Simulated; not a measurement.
Model: Si(111) 1x1 surface, 6 top atoms, 3 bilayers, bottom bilayer H-capped and fixed, every top atom capped by Cl; cell 11.5 x 6.6 Å; one cap replaced by H; about 7 Å thick over the host's atoms, 18 atoms held. Calculation: PBE-D3(BJ) (plane waves to 420 eV, PAW). Sampling: 1x2x1 k points. The slab states are spin-polarised. Slab thickness, cell and mesh are as stated and are not converged limits. Energies are static: no zero-point or thermal part. Each state was relaxed from one prepared geometry.

End state of this step: two adsorbed atoms pair up and leave as HCl (to a Si site 3.8 Å from the first). Atoms near the product:

```
atom    x (Å)  y (Å)   z (Å)
------  -----  -----  ------
Si(15)  3.835  0.036   9.474
Si(16)  5.768  3.359   9.460
Cl(29)  3.804  0.014  11.583
Cl(30)  4.859  3.246  12.585
Cl(45)  7.602  0.040  11.583
H(47)   4.522  2.016  12.298
```

Problem. What energy does it take to move HCl into the gas, one a cell, with the surface relaxed behind it, and what are its closest contacts before it leaves?

Solution. 0.30 eV. Its closest contacts to the rest of the cell: H(47)...Cl(29) 2.24 Å, Cl(30)...Si(16) 3.26 Å, H(47)...Si(16) 3.38 Å.
